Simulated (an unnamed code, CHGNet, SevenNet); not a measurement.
**LaOF (R-3m, No. 166, 6 atoms in the primitive rhombohedral cell; a and c are those of the hexagonal cell, three times as large; start mp-8111): properties by level of theory**

```tsv
level (code)	lattice constant a (Å)	c axis length (Å)
CHGNet 0.3.0	4.057	20.389
CHGNet-r²SCAN	4.052	20.174
SevenNet-0	4.062	20.370
PBEsol (unnamed code)	4.013	20.067
```

Caveats: the relaxation could not lower the start's symmetry, so the cell can be a saddle point above a distorted one (CHGNet 0.3.0, CHGNet-r²SCAN, SevenNet-0, PBEsol). The unnamed code's density-functional and Hartree–Fock values are scalar-relativistic unless marked +SOC, with PAW data made under PBE.

The computed numbers hold no vibrational or temperature effects.

A start named mp-… is a Materials Project structure, which need not be a measured phase.

The unnamed code is a first-principles code.
